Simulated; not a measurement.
Phonon-limited resistivity of YSb (Fm-3m) against temperature in μΩ·cm, PBEsol, DFPT electron-phonon coupling, linearised Boltzmann equation, harmonic crystal at a fixed cell.

```csv
T,ρ
50 K,0.91
77 K,2.6
100 K,4.3
150 K,8.1
200 K,___
250 K,15.0
273 K,16.6
300 K,___
350 K,22
400 K,___
500 K,31
600 K,38
```

Some entries are withheld; supply them.


- 200 K, ρ: 11.6
- 300 K, ρ: 18.4
- 400 K, ρ: 25

A metal at this level (no band gap). Only scattering by harmonic phonons is included (no impurities, grain boundaries, electron-electron scattering or thermal expansion). Spin-orbit coupling is left out. Halving the electron mesh (24x24x24) moves the resistivity by up to 10 %. Smearing 0.20 eV; phonons on a 4x4x4 q mesh, which this run doesn't test and which matters most at low temperature.

Formula and space group known from diffraction (Crystallography Open Database), not checked to be the room-temperature form: YSb (Fm-3m).
